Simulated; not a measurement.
## Input and output of a self-consistent single point for Fe2Si (I4/mmm, 3 atoms in the cell) (unnamed code)

Method: LDA (PW92), default PAW files made with PBE (plane waves; the unnamed code).

The input file:

Unnamed-code input:
```yaml
crystal:
  lattice:
    - [-1.343443, 1.343443, 4.439212]
    - [1.343443, -1.343443, 4.439212]
    - [1.343443, 1.343443, -4.439212]
  atoms:
    - { symbol: Fe, position: [0.339630, 0.339630, 0.000000], spin: 4.0 }
    - { symbol: Fe, position: [0.660370, 0.660370, 0.000000], spin: 4.0 }
    - { symbol: Si, position: [0.000000, 0.000000, 0.000000] }
basis:
  ecutwfc: 420.0
kpoints:
  mp_grid: { grid: [12, 12, 12] }
hamiltonian:
  xc: lda
  pseudopotentials: { kind: paw }
magnetization:
  spin_polarized: true
scf:
  occupations: { method: gaussian, width: 0.1 }
output:
  forces: true
  eigenvalues: true
  stress: true
```

Log, with long lists cut:

```
WARN dft: RAYON_NUM_THREADS=1 ignored (pool sized by the plan → 1); use --threads N
basis.fft_grid_basis auto: the FFT boxes are laid along the combinations [[1, 0, 1], [0, 1, 1], [0, 0, 1]] of the cell's own vectors, 2.687, 2.687 and 4.829 Å …
Pseudopotentials: kind: paw
Pseudopotential: Fe, paw, valence charge 16
Pseudopotential: Si, paw, valence charge 4
Crystal: 3 atoms, lattice volume = 32.048 Å³
Basis set: ecut = 420 eV, 627 PW (Γ), FFT grids on a1+a3, a2+a3, a3
Bands: 27, of which v1, the nominal top of the filled ones, is band 18 counted from 1 (17 counted from 0)
Symmetry: 16 space group operations
Space group: I4/mmm (ITA 139), of the structure as read, at distance tolerance 3.2e-5 Å
Magnetic group: BNS 139.531 (UNI 1191), of the structure as read, at distance tolerance 3.2e-5 Å
k-points: 163 of 1728
PAW frozen core: Fe, regenerated for the run's functional, and the local potential with it
PAW frozen core: Si, regenerated for the run's functional, and the local potential with it
Initial density: superposition of atomic densities (chi_scale 0.1, normalization cell)
Starting moments: Σ|m| = 8 μB on 2 of 3 sites
Initial wavefunctions: pseudopotential atomic-orbital guess
Eigensolver: davidson
Functional: x = slater, c = lda
SCF iter   1: F=—  HF=-9452.014931 eV  |F-HF|=—  |Δ(HF+E_count)|=         —  Δρ=3.28e-1 (↑3.28e-1 ↓1.92e-1)  dr2=4.81e0  dr2_m=1.96e1  M=2.150 μB ∫|m|=2.314 μB  β_m=0.30  ethr=3.10e-3  ⟨swp⟩=5.2  Hψ=34921  notcnv=0
Mixer restart at iter 1: flushing history
all-band conjugate gradients solve this SCF's bands
preconditioner: auto → Kerker (q_TF=auto, 2.782 Å⁻¹)
spin=Collinear: Kerker preconditioning applied to the charge; magnetization (m = ρ↑ − ρ↓) channel mixes plain (no charge-response kernel on spin).
SCF iter   2: F=—  HF=-9448.536571 eV  |F-HF|=—  |Δ(HF+E_count)|=    3.48e0  Δρ=1.74e-1 (↑1.74e-1 ↓1.53e-1)  dr2=2.79e-1  dr2_m=7.84e0  M=2.420 μB ∫|m|=2.634 μB  β_m=0.51  ethr=3.10e-3  ⟨swp⟩=3.2  Hψ=18524  notcnv=0  defer=804
SCF iter   3: F=—  HF=-9449.719679 eV  |F-HF|=—  |Δ(HF+E_count)|=    1.18e0  Δρ=6.87e-2 (↑6.87e-2 ↓4.46e-2)  dr2=2.12e-1  dr2_m=9.05e-1  M=2.271 μB ∫|m|=2.496 μB  β_m=0.56  ethr=7.75e-4  ⟨swp⟩=3.0  Hψ=19106  notcnv=0  defer=803
SCF iter   4: F=—  HF=-9449.781300 eV  |F-HF|=—  |Δ(HF+E_count)|=   6.16e-2  Δρ=1.29e-2 (↑1.29e-2 ↓1.18e-2)  dr2=2.93e-1  dr2_m=6.58e-4  M=2.325 μB ∫|m|=2.564 μB  β_m=0.73  ethr=5.88e-4  ⟨swp⟩=3.0  Hψ=16948  notcnv=0  defer=810
SCF iter   5: F=—  HF=-9449.718123 eV  |F-HF|=—  |Δ(HF+E_count)|=   6.32e-2  Δρ=8.53e-3 (↑8.53e-3 ↓5.21e-3)  dr2=3.38e-2  dr2_m=1.15e-3  M=2.198 μB ∫|m|=2.418 μB  β_m=0.86  ethr=5.88e-4  ⟨swp⟩=2.4  Hψ=14282  notcnv=0  defer=801
SCF iter   6: F=—  HF=-9449.731928 eV  |F-HF|=—  |Δ(HF+E_count)|=   1.38e-2  Δρ=4.49e-3 (↑4.49e-3 ↓2.32e-3)  dr2=9.68e-3  dr2_m=3.88e-4  M=2.216 μB ∫|m|=2.437 μB  β_m=0.93  ethr=9.38e-5  ⟨swp⟩=2.5  Hψ=14377  notcnv=0  defer=789
SCF iter   7: F=—  HF=-9449.732601 eV  |F-HF|=—  |Δ(HF+E_count)|=   6.73e-4  Δρ=5.35e-4 (↑5.35e-4 ↓1.48e-4)  dr2=9.35e-5  dr2_m=1.45e-5  M=2.231 μB ∫|m|=2.453 μB  β_m=0.95  ethr=2.69e-5  ⟨swp⟩=2.0  Hψ=12163  notcnv=0  defer=791
SCF iter   8: F=—  HF=-9449.732630 eV  |F-HF|=—  |Δ(HF+E_count)|=   2.87e-5  Δρ=1.16e-4 (↑1.16e-4 ↓4.82e-5)  dr2=7.70e-6  dr2_m=5.09e-7  M=2.232 μB ∫|m|=2.454 μB  β_m=0.97  ethr=2.60e-7  ⟨swp⟩=2.2  Hψ=14464  notcnv=0  defer=791
SCF iter   9: F=—  HF=-9449.732630 eV  |F-HF|=—  |Δ(HF+E_count)|=   8.34e-7  Δρ=3.29e-5 (↑3.29e-5 ↓1.54e-5)  dr2=4.40e-7  dr2_m=2.61e-8  M=2.232 μB ∫|m|=2.454 μB  β_m=0.99  ethr=2.14e-8  ⟨swp⟩=2.2  Hψ=10821  notcnv=0  defer=791
SCF iter  10: F=-9449.732630 eV  HF=-9449.732630 eV  |F-HF|=8.31e-8  |Δ(HF+E_count)|=   8.77e-8  Δρ=1.06e-5 (↑1.06e-5 ↓6.24e-6)  dr2=9.18e-8  dr2_m=1.65e-9  M=2.232 μB ∫|m|=2.454 μB  ethr=2.78e-10  ⟨swp⟩=8.0  Hψ=39596  notcnv=0
SCF 1 converged in 10 iterations: F = -9449.732630 eV  dr2 = 9.18e-8
SCF converged after 10 iterations
Magnetization: 2.2325 μB (19.1162 up, 16.8838 down)
Absolute magnetization: 2.4542 μB (∫|ρ↑−ρ↓|, with the PAW one-centre terms)
Spin contamination: 0.0257 ħ² per cell (⟨S²⟩ above its minimum at these occupations)
Per-site moments (μB) at R_I (Å): [(1.1537421647915933, 0.9793707523831668), (1.1537421647915926, 0.9793707523831667), (-0.043422530992929774, 0.9793707523831667)]
Free energy (F): -9449.732630 eV
Harris-Foulkes:  -9449.732630 eV  (|F-HF|=8.31e-8)
Internal energy: -9449.720237 eV  (E = F + TS)
E sigma→0 (E₀):  -9449.726434 eV
Entropy (-TS):   -0.012393 eV (-4.131 meV/atom)
Fermi energy:    18.001580 eV
--- Per-component energies (eV) ---
  E_band       = -391.791320
  E_kinetic    = 758.422127
  E_local      = -4868.476024  (includes V_loc(G=0)·N_el)
  E_nonlocal   = 465.286368
  E_hartree    = 2104.011379
  E_xc         = -294.478695
  E_vxc        = -357.442964  (∫ρ·V_xc dr)
  E_paw        = -3095.575192  (= ΣΔE_a)
  E_vpaw       = -597.578252  (= ΣTr[D̂ρ^β])
  E_aug_tail   = 0.001727  (compensation charges beyond the density's cutoff)
  E_ewald      = -4519.799329
  E_core_change = 0.887402  (= ΣΔE_core)
  E_smearing   = -0.012393  (= −TS)
  E_closure    = 0.000000  (closes the sum)
  Σ components = -9449.732630   (vs F -9449.732630, Δ=0.00e0)
--- Forces (eV/Å), atoms counted from 1 ---
  atom   1  Fe     0.00000000     0.00000000    -0.06690171
  atom   2  Fe    -0.00000000     0.00000000     0.06690171
  atom   3  Si    -0.00000000     0.00000000     0.00000000
  max |Σ_I F_I| component: 1.39e-17 eV/Å
--- Stress (GPa, compression-positive) ---
      -13.396494       0.000000       0.000000
        0.000000     -13.396494       0.000000
        0.000000      -0.000000     -14.048947
  P = ⅓ Tr σ = -13.6140 GPa (-136.140 kbar)
  The stress holds the Pulay correction. Without it, at fixed plane waves, as pw.x and ABINIT print it: P = -13.7734 GPa
--- Band table (eV; the first three rows and the last of 326) ---
  k-point 0 ↑: bands = ["-68.7353", "-68.6683", "-35.2843", "-35.1627", "-35.1627", "-35.0567", "-35.0474", "-35.0474", "5.0658", "11.7672", "13.8097", "14.2960", "15.4127", "16.3598", "16.3598", "16.7257", "16.7257", "16.8897", "17.5351", [...]
  k-point 1 ↑: bands = ["-68.7315", "-68.6689", "-35.2820", "-35.1731", "-35.1721", "-35.0596", "-35.0531", "-35.0491", "5.3455", "11.9954", "13.9296", "14.3892", "15.1633", "16.1359", "16.2847", "16.2859", "16.8377", "16.8873", "17.6094", [...]
  k-point 2 ↑: bands = ["-68.7212", "-68.6704", "-35.2771", "-35.1975", "-35.1907", "-35.0907", "-35.0686", "-35.0388", "6.1608", "12.6150", "14.1869", "14.5672", "14.6557", "15.5472", "16.0844", "16.1058", "16.5182", "17.0800", "17.2531", [...]
  k-point 162 ↓: bands = ["-67.4242", "-67.3607", "-33.9448", "-33.9194", "-33.9194", "-33.7921", "-33.7921", "-33.7861", "5.7753", "9.7944", "14.5416", "14.6987", "16.6787", "16.6787", "16.7934", "18.1132", "18.6573", "18.6573", "18.8731", [...]
```

The run converged in 10 iterations.

The starting cell comes from a database of computed structures (which also holds hypothetical and non-ambient phases and stackings), without a prior relaxation at this level. Its lattice was rescaled by up to half a per cent. The magnetic order is the one reached from the typed start; others were not searched systematically. With a pressure of about -14 GPa the cell is away from its equilibrium volume at this level. The unnamed code's pressure includes its estimate of the finite-basis (Pulay) stress.
